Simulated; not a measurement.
For ZrAl3 (Pm-3m, No. 221; start mp-569775; another space group than a measured phase of this formula), LDA (plane waves, PAW) gives:

| Quantity | Value |
|---|---|
| lattice constant a | 4.039 Å |
| enthalpy of formation | -0.490 eV/atom |

What does PBE (plane waves, PAW) give for the same quantities?


- lattice constant a: 4.106 Å (increases by 1.7 %)
- formation enthalpy: -0.462 eV/atom (moves by +0.028 eV/atom)

Changes are worked out from the printed values.

Unless a cell is named, each level is at its own relaxed cell (LDA 16.48, PBE 17.30 Å³/atom).

Caveats: the relaxation could not lower the start's symmetry, so the cell can be a saddle point above a distorted one (LDA, PBE). The program's density-functional and Hartree–Fock values are scalar-relativistic unless marked +SOC, with PAW data made under PBE.

A start named mp-… is a Materials Project structure, which can be a computed phase never made.
